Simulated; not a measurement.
The parent structure is an 8-atom supercell of Ni in the fcc (Cu type) structure (space group Fm-3m, No. 225; ferromagnetic) at its relaxed geometry.

```
CELL_PARAMETERS angstrom
      0.00000     3.51876     3.51876
      3.51876     0.00000     3.51876
      3.51876     3.51876     0.00000
ATOMIC_POSITIONS crystal
  Ni 0.00000 0.00000 0.00000
  Ni 0.00000 0.00000 0.50000
  Ni 0.00000 0.50000 0.00000
  Ni 0.00000 0.50000 0.50000
  Ni 0.50000 0.00000 0.00000
  Ni 0.50000 0.00000 0.50000
  Ni 0.50000 0.50000 0.00000
  Ni 0.50000 0.50000 0.50000
```

Computed with PBE (PAW, no SOC), earlier PAW set.

Base values:

The pressure comes out as -0.1 GPa.

Modification: one Ni atom is replaced by Pt, atoms relaxed at fixed cell, starting from a slightly rattled geometry.

**Question.** How does this affect the pressure?

**Answer.** The pressure goes up by 15.27 GPa, from -0.1 GPa to 15.1 GPa.

**Question.** Predict the new largest displacement of a host atom from its site in the perfect cell.

**Answer.** The largest displacement of a host atom from its site in the perfect cell comes out as 0.00 Å. Symmetry fixes every site in this small cell, so the Ni neighbours can't move away from Pt; in a larger cell they could.

Other magnetic orders, which the real material may have, were not ruled out. In so small a cell the defect repeats every few ångströms: this is an ordered compound, not a dilute defect. The defect cell is spin-polarised and ends with 4.6 μB, a fractional moment that hangs on the mesh and smearing.
